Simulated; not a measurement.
## HgS, point defects

Base system: a 12-atom supercell of HgS (space group P3_221, No. 154; a = 4.465 Å, c = 9.758 Å; made of chains) at its relaxed geometry.

One neutral defect a cell, atoms relaxed at fixed cell.

The values are results of DFT with PBE, PAW potentials and a 420 eV plane-wave cutoff, no spin-orbit coupling, not measurements.

```json
[
 {"variant": "perfect supercell", "largest displacement of a host atom from its site in the perfect cell": "–", "pressure": "0.0 GPa"},
 {"variant": "Li interstitial (started 2.38 Å from the nearest host atom)", "largest displacement of a host atom from its site in the perfect cell": "0.97 Å", "pressure": "0.5 GPa"},
 {"variant": "Tl on a Hg site", "largest displacement of a host atom from its site in the perfect cell": "0.42 Å", "pressure": "-0.2 GPa"},
 {"variant": "Hg vacancy, unshaken start", "largest displacement of a host atom from its site in the perfect cell": "0.55 Å", "pressure": "-0.5 GPa"}
]
```

The Hg vacancy was started without moments, so a magnetic state of it was not tried. In so small a cell the defect repeats every few ångströms: this is an ordered compound, not a dilute defect. The mesh was chosen for an insulator and is coarse for the gapless case. The Hg vacancy started from the unshaken host sites, in a cell that the vacancy leaves without symmetry (P1); the others started slightly shaken. Starting moments died away, wholly or in part, for Li interstitial (started 2.38 Å from the nearest host atom) and Tl on a Hg site; another magnetic solution may exist. No dispersion term is included, though the crystal is made of layers, chains or molecules, so its spacings can come out too wide.
